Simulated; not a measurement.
Start of a relaxation of (BaO)3/(AgCl)7 rock salt (001) superlattice on BaO:

```yaml
crystal:
  lattice:
    - [3.94120, 0.00000, 0.00000]
    - [0.00000, 3.94120, 0.00000]
    - [0.00000, 0.00000, 27.86858]
  atoms:
    - { symbol: Ba, position: [0.00000, 0.00000, 0.00000] }
    - { symbol: O, position: [0.50000, 0.50000, 0.00000] }
    - { symbol: Ba, position: [0.50000, 0.50000, 0.10000] }
    - { symbol: O, position: [0.00000, 0.00000, 0.10000] }
    - { symbol: Ba, position: [0.00000, 0.00000, 0.20000] }
    - { symbol: O, position: [0.50000, 0.50000, 0.20000] }
    - { symbol: Ag, position: [0.50000, 0.50000, 0.30000] }
    - { symbol: Cl, position: [0.00000, 0.00000, 0.30000] }
    - { symbol: Ag, position: [0.00000, 0.00000, 0.40000] }
    - { symbol: Cl, position: [0.50000, 0.50000, 0.40000] }
    - { symbol: Ag, position: [0.50000, 0.50000, 0.50000] }
    - { symbol: Cl, position: [0.00000, 0.00000, 0.50000] }
    - { symbol: Ag, position: [0.00000, 0.00000, 0.60000] }
    - { symbol: Cl, position: [0.50000, 0.50000, 0.60000] }
    - { symbol: Ag, position: [0.50000, 0.50000, 0.70000] }
    - { symbol: Cl, position: [0.00000, 0.00000, 0.70000] }
    - { symbol: Ag, position: [0.00000, 0.00000, 0.80000] }
    - { symbol: Cl, position: [0.50000, 0.50000, 0.80000] }
    - { symbol: Ag, position: [0.50000, 0.50000, 0.90000] }
    - { symbol: Cl, position: [0.00000, 0.00000, 0.90000] }
```

Calculation: PBE (plane waves to 420 eV, PAW). Spin–orbit coupling is left out. Its k-point mesh 6×6×1, Fermi–Dirac width 0.01 eV.

Held fixed: cell quantities a, b, angles; free forces relaxed under 0.02 eV/Å.

What does it relax into, and how much energy is released?

The energy falls by 0.693 eV, and the end has space group P4/mmm, which the start had and the run cannot lower.

```yaml
crystal:
  lattice:
    - [3.94120, 0.00000, 0.00000]
    - [0.00000, 3.94120, 0.00000]
    - [0.00000, 0.00000, 28.46851]
  atoms:
    - { symbol: Ba, position: [0.00000, 0.00000, 0.00208] }
    - { symbol: O, position: [0.50000, 0.50000, 0.00484] }
    - { symbol: Ba, position: [0.50000, 0.50000, 0.10000] }
    - { symbol: O, position: [0.00000, 0.00000, 0.10000] }
    - { symbol: Ba, position: [0.00000, 0.00000, 0.19792] }
    - { symbol: O, position: [0.50000, 0.50000, 0.19516] }
    - { symbol: Ag, position: [0.50000, 0.50000, 0.27933] }
    - { symbol: Cl, position: [0.00000, 0.00000, 0.30389] }
    - { symbol: Ag, position: [0.00000, 0.00000, 0.40393] }
    - { symbol: Cl, position: [0.50000, 0.50000, 0.39936] }
    - { symbol: Ag, position: [0.50000, 0.50000, 0.49923] }
    - { symbol: Cl, position: [0.00000, 0.00000, 0.50122] }
    - { symbol: Ag, position: [0.00000, 0.00000, 0.60000] }
    - { symbol: Cl, position: [0.50000, 0.50000, 0.60000] }
    - { symbol: Ag, position: [0.50000, 0.50000, 0.70077] }
    - { symbol: Cl, position: [0.00000, 0.00000, 0.69878] }
    - { symbol: Ag, position: [0.00000, 0.00000, 0.79607] }
    - { symbol: Cl, position: [0.50000, 0.50000, 0.80064] }
    - { symbol: Ag, position: [0.50000, 0.50000, 0.92067] }
    - { symbol: Cl, position: [0.00000, 0.00000, 0.89611] }
```
